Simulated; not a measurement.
Hf, response to strain

Start from Hf in the hcp (Mg type) structure (space group P6_3/mmc, No. 194; a = 3.117 Å, c = 4.950 Å; relaxed with 0.1 eV smearing).

Strains are applied to the cell and any free atomic positions relax.

Calculations: LDA, PAW, 420 eV (scalar-relativistic without spin-orbit coupling).

Candidates:
(a) isotropic strain +0.50 %
(b) isotropic strain −2.00 %
(c) isotropic strain −1.50 %
(d) isotropic strain +3.00 %
(e) isotropic strain −1.00 %

Notes on the quantities. energy relative to the base: free energy F.

**Question.** Order them by energy relative to the base, lowest first.

**Answer.** (a) isotropic strain +0.50 % (+1.7 meV/atom), (e) isotropic strain −1.00 % (+7.2 meV/atom), (c) isotropic strain −1.50 % (+16 meV/atom), (b) isotropic strain −2.00 % (+30 meV/atom), (d) isotropic strain +3.00 % (+59 meV/atom)

No phonon test of stability was made. All final runs are without spin polarisation.
